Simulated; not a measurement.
Unnamed-code run on AlN (P6_3mc, 12 atoms in the cell): self-consistent single point.

Method: PBE, PAW files (plane waves; the unnamed code).

```yaml
crystal:
  lattice:
    - [3.09247, 0.00000, 0.00000]
    - [-1.54624, 2.67816, 0.00000]
    - [0.00000, 0.00000, 15.17464]
  atoms:
    - { symbol: Al, position: [0.00000, 0.00000, 0.00000] }
    - { symbol: Al, position: [0.00000, 0.00000, 0.50000] }
    - { symbol: Al, position: [0.66667, 0.33333, 0.83325] }
    - { symbol: Al, position: [0.33333, 0.66667, 0.33325] }
    - { symbol: Al, position: [0.66667, 0.33333, 0.16650] }
    - { symbol: Al, position: [0.33333, 0.66667, 0.66650] }
    - { symbol: N, position: [0.00000, 0.00000, 0.87460] }
    - { symbol: N, position: [0.00000, 0.00000, 0.37460] }
    - { symbol: N, position: [0.66667, 0.33333, 0.70785] }
    - { symbol: N, position: [0.33333, 0.66667, 0.20785] }
    - { symbol: N, position: [0.66667, 0.33333, 0.04150] }
    - { symbol: N, position: [0.33333, 0.66667, 0.54150] }
```

Reference input (self-consistent single point, DFT, PBE, plane waves, PAW files): kpoints.mp_grid.grid = 12 12 3; hamiltonian.xc = pbe; hamiltonian.pseudopotentials = {kind: paw} (the program's default PAW files); scf.occupations.method = cold; scf.occupations.width = 0.0037 Ry. This run's input differs from it in these lines:

Unnamed-code input:
```diff
@@ -20,3 +20,3 @@
 kpoints:
-  mp_grid: { grid: [12, 12, 3] }
+  mp_grid: { grid: [5, 5, 1] }
 hamiltonian:
```

The program printed (abridged):

```
SCF iter   1: F=—  HF=-5553.983659 eV  |F-HF|=—  |Δ(HF+E_count)|=         —  Δρ=1.39e-1  dr2=2.95e1  ethr=3.10e-3  ⟨swp⟩=7.2  Hψ=855  notcnv=0  defer=3
all-band conjugate gradients solve this SCF's bands
preconditioner: auto → none
SCF iter   2: F=—  HF=-5545.564014 eV  |F-HF|=—  |Δ(HF+E_count)|=    8.42e0  S|Δr|=    0.00e0  Δρ=3.59e-2  dr2=1.12e0  ethr=3.10e-3  ⟨swp⟩=3.2  Hψ=417  notcnv=0  defer=32
   [... lines left out ...]
SCF iter   6: F=—  HF=-5545.325329 eV  |F-HF|=—  |Δ(HF+E_count)|=   2.13e-4  S|Δr|=    0.00e0  Δρ=9.13e-5  dr2=3.49e-6  ethr=1.34e-7  ⟨swp⟩=2.0  Hψ=253  notcnv=0  defer=32
SCF iter   7: F=—  HF=-5545.325332 eV  |F-HF|=—  |Δ(HF+E_count)|=   3.68e-6  S|Δr|=    0.00e0  Δρ=1.19e-5  dr2=1.04e-7  ethr=7.28e-9  ⟨swp⟩=2.0  Hψ=234  notcnv=0  defer=32
SCF iter   8: F=-5545.325332 eV  HF=-5545.325332 eV  |F-HF|=1.24e-8  |Δ(HF+E_count)|=   4.90e-8  S|Δr|=    0.00e0  Δρ=2.30e-6  dr2=1.72e-8  ethr=2.08e-10  ⟨swp⟩=14.0  Hψ=958  notcnv=0
SCF 1 converged in 8 iterations: F = -5545.325332 eV  dr2 = 1.72e-8
Stability not checked (fill_not_monotonic)
Free energy (F): -5545.325332 eV
Internal energy: -5545.325332 eV  (E = F + TS)
E sigma→0 (E₀):  -5545.325332 eV
Fermi energy:    9.059512 eV
--- Forces (eV/Å), atoms counted from 1 ---
  atom   1  Al     0.00000000     0.00000000    -0.16245205
  atom   2  Al     0.00000000    -0.00000000    -0.16245205
  atom   3  Al     0.00000000    -0.00000000     0.12437789
  atom   4  Al     0.00000000     0.00000000     0.12437789
  atom   5  Al     0.00000000     0.00000000     0.04495154
   [... lines left out ...]
  atom  12  N      0.00000000     0.00000000    -0.07828198
--- Stress (GPa, compression-positive) ---
        4.358943       0.000000       0.000000
        0.000000       4.358943       0.000000
        0.000000       0.000000       1.939895
  P = ⅓ Tr σ = 3.5526 GPa (35.526 kbar)
  The stress holds the Pulay correction. Without it, at fixed plane waves, as pw.x and ABINIT print it: P = 3.2942 GPa
```

The run converged in 8 iterations. Against the reference run the free energy rises by 2.0 meV/atom, the pressure moves little (3.56 to 3.55 GPa), the largest force moves little (0.166 to 0.162 eV/Å) and the gap on the mesh goes from 3.836 to 4.176 eV.

The starting cell was generated: these elements placed on a structure prototype, without a prior relaxation; it need not be a known phase or ordering of this composition. Its lattice was rescaled by a random factor within 2.5 % of one. With a pressure of about 4 GPa the cell is away from its equilibrium volume at this level. The unnamed code's pressure includes its estimate of the finite-basis (Pulay) stress. Another mesh or the band path of this cell gives a smaller gap, so this value is not converged in the mesh.
